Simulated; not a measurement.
The starting structures come from a database of crystals and need not be the phases stable at ambient conditions.

 Where the default PAW files enter, the runs use the earlier of the program's two default sets.

Consider the following.

```
Ge3N4
1.0
    5.87722     0.00000     0.00000
   -2.93861     5.08983     0.00000
    2.93861     1.69661     4.79873
Ge N
6 8
Direct
  0.75000   0.37500   0.87500
  0.25000   0.37500   0.37500
  0.75000   0.37500   0.37500
  0.25000   0.87500   0.37500
  0.00000   0.00000   0.00000
  0.50000   0.75000   0.75000
  0.76632   0.14948   0.61684
  0.26632   0.13316   0.60052
  0.76632   0.61684   0.61684
  0.26632   0.13316   0.13316
  0.23368   0.61684   0.61684
  0.73368   0.13316   0.13316
  0.23368   0.61684   0.14948
  0.73368   0.60052   0.13316
```

Space group of this cell: Fd-3m. The cell is taken as given; by PBEsol its mean pressure is -6.4 GPa.

Level of theory: PBEsol (plane waves, PAW).

The current runs along the normal of the first two printed vectors; no spin-orbit coupling. Scaled by the factor s: all lengths (ions clamped). Meshes 8×8×8 and 6×6 across the current in all rows.

```csv
s,mean pressure (GPa),slowest mid-gap decay constant κ (1/Å)
0.98,8.1,?
1.00,-6.4,0.152
1.02,-17.0,0.108
```

Problem. Take the slope of the slowest mid-gap decay constant κ against ln s from the two given rows, extrapolate to s = 0.98, and say what the run there gives.

Solution. Slope = (0.108 − 0.152) / ln 1.02 = -2.22 1/Å. The line gives 0.152 + (-2.22) × ln 0.98 = 0.197 1/Å. The run gives 0.194 1/Å, 0.003 1/Å under the line, 6 % of the predicted step.
